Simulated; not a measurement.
Hf on the 1x1 (100) surface of rock-salt TiN (cut with top plane N + Ti), one in a 2x1 cell, energies for each (18.0 Å²). The cell is 6.0 by 3.0 Å, so the Hf atoms form rows, 3.0 Å apart along each row. Energies are against an atom of hcp Hf, without zero-point or thermal terms; each row is named by its start.

Host crystal: rock-salt TiN, a metal or without a clear band gap (PBE).

Level of theory: PBE (plane waves to 420 eV, PAW).

Model: 17-atom slab, 6.5 Å thick at the start under the adsorbate (thin: gaps and levels are the slab's own), 5x10x1 mesh, Fermi-Dirac 0.1 eV, dipole correction, 8 atoms held, the rest relaxed; each run with such symmetry as its start has; spin-polarised, no spin-orbit, no U, no dispersion correction.

A negative adsorption energy means that the adsorbate is more stable on the surface than in its reference. Starts that drift may end in the same place. Heights count from the host atoms within 0.3 Å of the top one.

```csv
starting site,E_ads (eV),height (Å),nearest host atom (Å),bonded to,Δ work function (eV),lateral drift (Å),moment (μB)
top N,1.59,2.11,N 2.06,N + 4 Ti,0.38,0.0,0.0
top Ti,3.86,2.91,Ti 2.91,Ti,0.72,0.0,0.0
hollow N-N-Ti-Ti,2.15,1.86,N 2.32,2 N + 2 Ti,0.80,0.0,0.0
bridge N-Ti (span 2.1 Å),1.59,2.11,N 2.06,N + 4 Ti,0.38,1.1,0.0
```
